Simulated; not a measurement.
## Step by step: formation energy of HC6 (P31m) from the elements

Subject: the formation energy of HC6 (P31m) from the elements. Reaction: 6 C (graphite) + 1/2 H2 (gas) → HC6 (P31m). Negative: the products are lower in energy. The value is per atom of the solid.

HC6 (P31m), 7 atoms in the cell; this is a structure built by hand that this text hasn't matched to a measured one. Its cell holds an odd number of electrons and was run without starting moments, so a magnetic state may lie lower and would lower the formation energy. Conventional cell: a = b = 4.2988 Å, c = 3.5401 Å, α = β = 90.00°, γ = 120.00°.

Method: PAW, neutral cells at 0 K with nuclei at rest, on structures from PBE+D3(BJ). The program runs with its PAW set soft_1. Other levels take these structures. The lattices are those relaxed with PBE+D3(BJ), so at other levels the solids can be strained, which adds to the spread. Space groups of crystals are read within 0.01 Å.

Total energies of the cells in eV, at zero smearing width. They compare only within one column; the weights balance every element.

| cell | atoms | weight | r2SCAN+D4 | LDA |
|---|---|---|---|---|
| HC6 (P31m) | 7 | +2 | -1524.59166 | -1471.95355 |
| C (graphite) | 4 | −3 | -1006.95905 | -971.93013 |
| H2 (gas) | 2 | −1 | -31.88981 | -30.95336 |

r2SCAN+D4: 2 × (-1524.59166) − 3 × (-1006.95905) − (-31.88981) = 3.584 eV; dividing by 14 atoms gives 0.26 eV/atom.

LDA: 2 × (-1471.95355) − 3 × (-971.93013) − (-30.95336) = 2.837 eV; dividing by 14 atoms gives 0.20 eV/atom.

What follows from the r2SCAN+D4 value: A formula unit of HC6 has 7 atoms, so it forms with 0.2560 × 7 = 1.792 eV, or 172.9 kJ/mol at 96.485 kJ/mol per eV.
